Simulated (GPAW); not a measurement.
A self-consistent single point of NaI (P1, 2 atoms in the cell) with GPAW.

Method of the run: PBE, GPAW PAW datasets PBE (gpaw-data 1.0.1) (plane waves; GPAW).

```yaml
crystal:
  lattice:
    - [0.00000, 3.21866, 3.21866]
    - [3.21866, 0.00000, 3.21866]
    - [3.21866, 3.21866, 0.00000]
  atoms:
    - { symbol: Na, position: [0.00380, 0.99879, 0.99524] }
    - { symbol: I, position: [0.49620, 0.50121, 0.50476] }
```

Reference input (self-consistent single point, DFT PBE, plane waves, GPAW PAW datasets PBE (gpaw-data 1.0.1)): mode = pw; ecut = 850 eV; xc = PBE; kpts = 5 5 5; mesh shift (steps) = 0 0 0; occupations.name = fermi-dirac; occupations.width = 0.02 eV; nbands = -8; convergence.forces = 0.001 eV/Å; convergence.bands = -6; symmetry.symmorphic = false; symmetry.tolerance = 0.0005. This run's input differs from it in these lines:

```diff
@@ -14,3 +14,3 @@
             xc='PBE',
-            kpts=(5, 5, 5),
+            kpts={'size': (4, 4, 4), 'gamma': True},
             occupations=FermiDirac(0.02),
```

Output, abridged:

```
     iter     time        total  log10-change:
                         energy   eigst   dens  force
iter:   1 --:--:--    -5.382028   +0.26
iter:   2 --:--:--    -5.380048   -0.31  -1.42
iter:   3 --:--:--    -5.370149   -1.65  -1.44
iter:   4 --:--:--    -5.375187   -3.25  -1.74
iter:   5 --:--:--    -5.376793c  -3.54  -1.91
iter:   6 --:--:--    -5.376725c  -5.40  -2.93
iter:   7 --:--:--    -5.376725c  -6.14  -3.15
iter:   8 --:--:--    -5.376764c  -5.52  -3.15
iter:   9 --:--:--    -5.376765c  -6.77  -3.50
iter:  10 --:--:--    -5.376765c  -7.57c -3.93
iter:  11 --:--:--    -5.376764c  -7.97c -4.09c
iter:  12 --:--:--    -5.376762c  -7.38  -4.19c
iter:  13 --:--:--    -5.376763c  -8.86c -4.69c -2.43
iter:  14 --:--:--    -5.376763c  -8.59c -4.80c -2.82
iter:  15 --:--:--    -5.376763c  -9.97c -5.32c -3.62c
Converged after 15 iterations.

Dipole moment: (0.148025, 0.023898, -0.064121) |e|*Ang

Energy contributions relative to reference atoms: (reference = -197959.406164)

Kinetic:         +9.754651
Potential:       -9.521654
External:        +0.000000
XC:              -5.563497
Entropy (-ST):   -0.000000
Local:           -0.046263
SIC:             +0.000000
--------------------------
Free energy:     -5.376763
Extrapolated:    -5.376763

Showing only first 2 kpts
 Kpt  Band  Eigenvalues  Occupancy
  0     5      0.82715    2.00000
  0     6      0.82730    2.00000
  0     7      4.52870    0.00000
  0     8      8.79131    0.00000

  1     5      0.67445    2.00000
  1     6      0.67503    2.00000
  1     7      5.80986    0.00000
  1     8      8.39353    0.00000

Fermi level: 2.42334

Gap: 3.701 eV
Transition (v -> c):
   [... lines left out ...]
No difference between direct/indirect transitions
Energy (eV): -5.376763

Forces in eV/Ang:
  0 Na    0.03638    0.00583   -0.01565
  1 I    -0.03671   -0.00588    0.01580

Stress tensor:
    -0.005075     0.000006    -0.000016
     0.000006    -0.004896    -0.000003
    -0.000016    -0.000003    -0.004926
Stress (GPa, Voigt): [-8.131e-01 -7.845e-01 -7.892e-01 -4.000e-04 -2.600e-03  1.000e-03]
```

The run converged in 15 iterations. GPAW prints stress with tension positive. Against the reference run the free energy goes up by 2.6 meV/atom, the pressure moves little (0.75 to 0.80 GPa), the largest force moves little (0.041 to 0.040 eV/Å) and the gap on the mesh hardly changes (3.703 to 3.701 eV).

The starting cell comes from a database of computed structures (which also holds hypothetical and non-ambient phases and stackings), without a prior relaxation at this level. Its atoms were displaced at random from the sites of space group no. 225. Spin-orbit coupling is off.
